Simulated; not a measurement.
Consider HgSe in the zinc blende structure (space group F-43m, No. 216; a = 6.063 Å).

Structures relaxed with Kohn–Sham DFT with the LDA functional, run with PAW and 420 eV plane waves, no SOC.

Base:

Simulated powder pattern, Co Kα, λ = 1.79026 Å (kinematic, ideal powder, no thermal factors, no anomalous dispersion; the 10 strongest lines at most, above 2 %, up to 2θ = 90°):

```csv
2θ (°),I/Imax (%),hkl
29.63,100,(111)
34.35,16,(200)
49.36,65,(220)
58.64,47,(311)
61.52,4.5,(222)
72.39,11,(400)
80.11,20,(331)
82.64,6.3,(420)
```

The change: an isotropic linear strain of +1.50 %, atoms relaxed at fixed cell.

Question: How do the reflections move or split?

Answer: 
Simulated powder pattern, Co Kα, λ = 1.79026 Å (kinematic, ideal powder, no thermal factors, no anomalous dispersion; the 10 strongest lines at most, above 2 %, up to 2θ = 90°):

```csv
2θ (°),d (Å),I/Imax (%),hkl
29.18,3.553,100,(111)
33.83,3.077,16,(200)
48.59,2.176,66,(220)
57.69,1.855,48,(311)
60.51,1.776,4.5,(222)
71.16,1.538,11,(400)
78.70,1.412,21,(331)
81.16,1.376,6.3,(420)
```

The indices refer to the base's conventional cell; one index is shown for lines that coincide.

Stability against distortions was not tested. All final runs are without spin polarisation.
